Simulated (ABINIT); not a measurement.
Input and output of a dielectric-response calculation for AgCl (Fm-3m, 2 atoms in the cell) (ABINIT).

Level of theory: PBE, norm-conserving pseudopotentials (PseudoDojo nc-sr-05 PBE standard) (plane waves; ABINIT).

Input:

```
# AgCl, PseudoDojo nc-sr-05 PBE standard
pp_dirpath "./"
pseudos "Ag.upf, Cl.upf"
acell 3*1.0
rprim
         0.0000000000    5.2177700459    5.2177700459
         5.2177700459    0.0000000000    5.2177700459
         5.2177700459    5.2177700459   -0.0000000000
natom 2
ntypat 2
znucl 47 17
typat 1 2
xred
         0.0000000000    0.0000000000    0.0000000000
         0.5000000000    0.5000000000    0.5000000000
ecut 50 Ry
ixc 11
occopt 1
nband 13
kptopt 1
ngkpt 5 5 5
nshiftk 1
shiftk 0 0 0
istwfk *1
nstep 50
tolvrs1 1.0e-16
ndtset 3
prtwf1 1
getwfk2 1
iscf2 -3
kptopt2 2
nqpt2 1
qpt2 0 0 0
rfelfd2 2
tolwfr2 1.0e-20
prtwf2 1
getddk3 2
rfelfd3 3
getwfk3 1
kptopt3 2
nqpt3 1
qpt3 0 0 0
tolvrs3 1.0e-09
chneut 0
```

Output, abridged:

```
--- !BeginCycle
solver: {iscf: 7, nstep: 50, nline: 4, wfoptalg: 0, }
tolerances: {tolvrs: 1.00E-16, }
...

     iter   Etot(hartree)      deltaE(h)  residm     vres2
 ETOT  1  -169.44102994626    -1.694E+02 1.520E-01 3.348E+03
 ETOT  2  -169.91744081347    -4.764E-01 5.864E-02 6.332E+03
 ETOT  3  -171.19129282151    -1.274E+00 6.951E-02 8.105E+02
 ETOT  4  -171.30082777881    -1.095E-01 2.453E-03 3.367E+02
 ETOT  5  -171.35879744429    -5.797E-02 1.137E-03 5.259E+01
   [... 12 lines left out ...]
 ETOT 18  -171.37010615689    -5.713E-12 2.950E-17 3.014E-14
 ETOT 19  -171.37010615688     1.134E-11 1.118E-17 2.137E-15
 ETOT 20  -171.37010615688    -6.139E-12 3.371E-19 2.913E-16
 ETOT 21  -171.37010615689    -3.638E-12 1.481E-19 4.182E-18
 At SCF step   21       vres2   =  4.18E-18 < tolvrs=  1.00E-16 =>converged.

 Cartesian components of stress tensor (hartree/bohr^3)
  sigma(1 1)=  1.38973469E-03  sigma(3 2)=  0.00000000E+00
  sigma(2 2)=  1.38973469E-03  sigma(3 1)=  0.00000000E+00
  sigma(3 3)=  1.38973469E-03  sigma(2 1)=  0.00000000E+00

 ----iterations are completed or convergence reached----

 reduced coordinates (array xred) for    2 atoms
       0.000000000000      0.000000000000      0.000000000000
       0.500000000000      0.500000000000      0.500000000000
 cartesian forces (eV/Angstrom) at end:
    1     -0.00000000000000    -0.00000000000000    -0.00000000000000
    2     -0.00000000000000    -0.00000000000000    -0.00000000000000
 frms,max,avg= 0.0000000E+00 0.0000000E+00   0.000E+00  0.000E+00  0.000E+00 e/A
   [... lines left out ...]
 Fermi (or HOMO) energy (hartree) =   0.17331   Average Vxc (hartree)=  -0.37890
total_energy        : -1.71370106156888E+02
-Cartesian components of stress tensor (GPa)         [Pressure= -4.0887E+01 GPa]
 Unit cell volume ucvol=  2.8410888E+02 bohr^3
  WARNING : still subject to testing - especially symmetries.
 Unit cell volume ucvol=  2.8410888E+02 bohr^3
   [... lines left out ...]
   3    2   2    4        -0.0000000000         0.0000000000

   1    1   3    4        -0.0000000000         0.0000000000
   2    1   3    4        -0.0000000000         0.0000000000
   3    1   3    4         1.5009067674         0.0000000000
   1    2   3    4         0.0000000000         0.0000000000
   2    2   3    4        -0.0000000000         0.0000000000
   3    2   3    4        -1.4874249809         0.0000000000

 Calculation completed.
```

The run converged in 21 iterations. 

Summary of the result:
| Property | Result |
|---|---|
| Free energy E − TS (not converged at the 50 Ry cutoff; -4665.34 eV at 82 Ry) | -4663.22 eV |
| Highest occupied level (on the code's own zero) | 4.72 eV |
| Pressure (an artefact of the low 50 Ry cutoff; the same cell gives +2.24 GPa at 82 Ry) | -40.89 GPa |
| ε∞ at this k-point mesh, which may be far from converged in small-gap cells (xx, yy, zz) | 5.28, 5.28, 5.28 |
| Born charges at this mesh (mean of the diagonal, e) | Ag 1.50, Cl -1.49 |

The starting cell has typed, rounded lattice constants, without a prior relaxation at this level. Its lattice was rescaled by up to half a per cent.

Cost on one core of a shared machine: roughly 4 min.
